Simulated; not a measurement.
Start of a relaxation of cubic perovskite SrTiO3, (001) cell, strained to SrZrO3 (untilted and non-polar, as the cell's symmetry holds it, where a distortion can lie lower; held in plane at the lattice of SrZrO3):

```xyz
5
Lattice="4.1721 0.0000 0.0000 0.0000 4.1721 0.0000 0.0000 0.0000 3.7809" Properties=species:S:1:pos:R:3 pbc="T T T"
Sr     0.0000     0.0000     0.0000
O      2.0860     2.0860     0.0000
Ti     2.0860     2.0860     1.8904
O      2.0860     0.0000     1.8904
O      0.0000     2.0860     1.8904
```

These are PBE (plane waves to 420 eV, PAW) values and carry that method's errors. Scalar-relativistic, without spin–orbit coupling; the runs are not spin-polarised. Its k-point mesh 8×8×8, Fermi–Dirac width 0.01 eV.

Held fixed: cell quantities a, b, angles; free forces relaxed under 0.01 eV/Å.

**Question.** What does it relax into, and how much energy is released?

**Answer.** The energy falls by 0.007 eV, and the end has space group P4/mmm, which the start had and the run cannot lower.

```xyz
5
Lattice="4.1721 0.0000 0.0000 0.0000 4.1721 0.0000 0.0000 0.0000 3.8169" Properties=species:S:1:pos:R:3 pbc="T T T"
Sr     0.0000     0.0000     0.0000
O      2.0860     2.0860     0.0000
Ti     2.0860     2.0860     1.9085
O      2.0860     0.0000     1.9085
O      0.0000     2.0860     1.9085
```
